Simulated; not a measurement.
An ideal cubic perovskite cell is held by its symmetry; such compounds can tilt or shift off centre at room temperature. The starting structures come from a database of crystals and need not be the phases stable at ambient conditions.

Crystal: NaMgF3 (Pm-3m, cubic perovskite, not sure to be the ambient phase, 5 atoms a cell, 12.3 Å³ an atom, -3 GPa at this level); both levels run on this one cell.

Complex bands along the normal of (001) by the program (plane waves, PAW, no spin-orbit coupling). r2SCAN gives a gap of 6.83 eV and a slowest mid-gap decay of 0.550 1/Å.

Q: What does PBE give on the same cell, and what does that do to the current through 2 nm?

A: Gap 5.94 eV, κ = 0.510 1/Å. The mid-gap transmission through 2 nm changes by exp(2 × 20 × (0.550 − 0.510)) = a factor of 5.0 against r2SCAN.

The program is a quantum-chemistry and plane-wave code.
